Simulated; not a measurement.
**Band gap of Na₃SbSe₄ (I-43m, No. 217, 8 atoms in the cell; start COD 7222865) at several levels of theory**

No measured value is used here.

```tsv
level (code)	value (eV)
PBE	1.22
PBEsol	1.15
PBEsol+SOC	1.10 (direct)
r²SCAN	1.58
dielectric-dependent PBEsol hybrid	2.22
HSE06	2.13
HSE06+SOC	2.08 (direct)
PBE0	2.83
r²SCAN0	3.05
```

Computed values are for a static lattice. Levels without +SOC have no spin–orbit coupling; where heavier elements are present it shifts gaps, mostly down, and can invert bands.  Values are at the measured cell. Cutoffs and k meshes differ between the levels. The program's density-functional and Hartree–Fock values are scalar-relativistic unless marked +SOC, with PAW data made under PBE.

The program is a first-principles code.
